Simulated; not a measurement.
Smallest direct gap on the k points sampled of ZrGeO₃ (model structure, started from the PbTiO3 type, P4mm, No. 99, 5 atoms in the cell) at several levels of theory

No measured value is used here.

```tsv
level (code)	value (eV)
LDA	2.23
PBEsol	2.22
PBEsol+SOC	?
r²SCAN	2.54
r²SCAN+SOC	2.49
dielectric-dependent PBEsol hybrid	3.47
HSE06	3.48
HSE06+SOC	?
PBE0	?
```

Question: Complete the blanks.

Answer: 
- PBEsol+SOC, value (eV): 2.17
- HSE06+SOC, value (eV): 3.43
- PBE0, value (eV): 4.19

At these levels the smallest gap is indirect and lower: LDA 1.43, PBEsol 1.39, PBEsol+SOC 1.39, r²SCAN 1.65, r²SCAN+SOC 1.65, dielectric-dependent PBEsol hybrid 2.38, HSE06 2.30, HSE06+SOC 2.30, PBE0 2.99 eV. Computed values are for a static lattice. Spin–orbit coupling is included only where a level's name says +SOC; with heavier elements it mostly lowers gaps and can invert bands.  The dielectric-dependent PBEsol hybrid took an exact-exchange fraction of 0.165 (1/ε∞ as computed). Values are at the PBEsol cell. Cutoffs and k meshes differ between the levels. The program's density-functional and Hartree–Fock values are scalar-relativistic unless marked +SOC, with PAW data made under PBE.

A model structure was made by putting elements into a prototype or built by hand; it is no filed structure, need not be a known phase, and can be a saddle point held by its symmetry.
